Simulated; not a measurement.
Input:

End structure of Si on the 1x1 (0001) surface of hexagonal WC (cut with top plane W), one in a 1x1 cell, started at the site 'over C at depth 1.4 Å':

```
CELL_PARAMETERS angstrom
      2.92206     0.00000     0.00000
     -1.46103     2.53057     0.00000
      0.00000     0.00000    28.00000
ATOMIC_POSITIONS crystal
  W  0.00000 0.00000 0.34912
  C  0.66667 0.33333 0.39763
  W  0.00000 0.00000 0.44911
  C  0.66667 0.33333 0.50005
  W  0.00000 0.00000 0.55092
  C  0.66667 0.33333 0.60246
  W  0.00000 0.00000 0.65186
  Si 0.66667 0.33333 0.73140
```

Model: 8-atom slab, 8.4 Å thick at the start under the adsorbate (thin: gaps and levels are the slab's own), 12x12x1 mesh, Fermi-Dirac 0.1 eV, dipole correction, 3 atoms held, the rest relaxed; symmetry of the start imposed; no spin, no spin-orbit, no U, no dispersion correction. At the end it is bonded to W. In PBE it is, or lies within 0.03 eV of, the lowest of the starts that converged.

A negative adsorption energy means that the adsorbate is more stable on the surface than in its reference.

Problem. Estimate the change of the step from the bottom to the top vacuum level, against the clean slab that PBE returns for this input.

Solution. 0.65 eV

Problem. Predict the work function of the top face from PBE.

Solution. 5.56 eV

Problem. Predict the adsorption energy against bulk silicon (per atom, not a free atom) from PBE.

Solution. -0.38 eV

Problem. Give the change of the work function at the level PBE.

Solution. 0.66 eV
